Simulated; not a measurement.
A constructed model of the (100) surface of bcc Fe, ferromagnetic, a layer of Mn in place of the second plane (bottom of the slab: a bare face, its two planes held)

Method: PBE (plane waves to 420 eV, PAW).

Model: 6-atom slab, 7.2 Å thick at the start (thin: gaps and levels are the slab's own), 13x13x1 mesh, Fermi-Dirac 0.1 eV, dipole correction, 2 atoms held, the rest relaxed; start symmetry kept, larger cells not searched; spin-polarised, started with the Mn moment parallel to those of Fe; an antiparallel start and orders that need a larger cell were not tried in this run, so a lower magnetic state may exist, no spin-orbit, no U. It is one candidate, not shown to be the stable structure of the face.

```yaml
work_function_of_the_top_face: 3.98 eV
energy_released_by_relaxation: 0.041 eV
magnetic_moment_of_the_cell: 13.38 μB
cost: roughly 4 core-minutes
```
